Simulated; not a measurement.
A calculation on a hypothetical stacking of GeSb₂Te₄ with neighbouring Sb layers, not the known phase of Te–Sb–Te–Ge–Te–Sb–Te blocks (R-3m, No. 166, 7 atoms in the cell; start mp-1224370), returned lattice constant a 4.325 Å, lattice parameter c 39.435 Å, cohesive energy 2.68 eV/atom.

### Question
Which level of theory produced these numbers?
A) PBE
B) PBE-D3(BJ)
C) r²SCAN+rVV10
D) PBEsol

### Answer
A, PBE

The others give: PBEsol 4.246 Å, 38.783 Å, 3.10 eV/atom; PBE-D3(BJ) 4.250 Å, 38.843 Å, 3.12 eV/atom; r²SCAN+rVV10 4.271 Å, 39.029 Å, 2.79 eV/atom.

Unless a cell is named, each level is at its own relaxed cell (PBE 30.42, PBE-D3(BJ) 28.93, PBEsol 28.84, r²SCAN+rVV10 29.36 Å³/atom).

Caveats: a distance lies near a switch of the dispersion term, which can move the cell (PBE-D3(BJ)); the relaxation could not lower the start's symmetry, so the cell can be a saddle point above a distorted one (PBEsol, PBE-D3(BJ), r²SCAN+rVV10, PBE). The program's density-functional and Hartree–Fock values are scalar-relativistic unless marked +SOC, with PAW data made under PBE.

A start named mp-… is a Materials Project structure, which need not be a measured phase.
